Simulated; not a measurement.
Consider a (0001) superlattice of 1 layers of AlN and 3 of GaN (both in the wurtzite type), in-plane lattice that of AlN; the cell holds Al1N4Ga3.

All values below come from PBE (plane waves to 420 eV, PAW). Spin–orbit coupling is left out; PBE gaps are too small against experiment. Its k-point mesh 9×9×3, Fermi–Dirac width 0.01 eV.

**Question.** Predict its period and gap.

**Answer.** 
```
Property                                                                               Result
----------------------------------------------------------------------  ---------------------
period                                                                                10.49 Å
in-plane lattice vector                                                               3.130 Å
strain of bulk GaN held on this lattice, in plane and along the normal  -2.73 %, then +1.25 %
PBE gap of the superlattice over the mesh and listed points off it                    2.20 eV
```
